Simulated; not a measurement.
Input and output of a self-consistent single point for GeSe (Pnma, 8 atoms in the cell).

Level of theory: HSE06, PAW files (plane waves).

```xyz
8
Lattice="11.3990 0.0000 0.0000 0.0000 3.8353 0.0000 0.0000 0.0000 4.7236" Properties=species:S:1:pos:R:3 pbc="T T T"
Ge     1.4716     0.9588     0.5621
Ge     9.9274     2.8765     4.1615
Ge     4.2279     2.8765     2.9239
Ge     7.1711     0.9588     1.7997
Se     9.6809     0.9588     2.4349
Se     1.7181     2.8765     2.2887
Se     7.4175     2.8765     0.0731
Se     3.9814     0.9588     4.6505
```

Reference input (self-consistent single point, DFT, HSE06, plane waves, PAW files made with PBE): basis.ecutwfc = 420 eV; kpoints.mp_grid.grid = 1 3 3; hamiltonian.xc = hse06; hamiltonian.pseudopotentials = {kind: paw} (the program's default PAW files); scf.occupations.method = gaussian; scf.occupations.width = 0.01 eV. This run's input differs from it in these lines:

```diff
@@ -28,2 +28,3 @@
     width: 0.01
+  algorithm: direct_min
 output:
```

Log, with long lists cut:

```
Error: scf.algorithm: direct_min / scf.convergence.dm_fallback with hamiltonian.xc: <hybrid> without scf.eigensolver.kind.support_functions — direct minimisation on plane waves has no term of exact exchange; use an LDA or a GGA, or take scf.algorithm: direct_min and scf.convergence.dm_fallback out of the deck
```

The program stopped before any SCF iteration. 

The starting cell comes from a database of computed structures (which also holds hypothetical and non-ambient phases and stackings), without a prior relaxation at this level. Its lattice was rescaled by a random factor within 2.5 % of one.

Keys are those of the program.
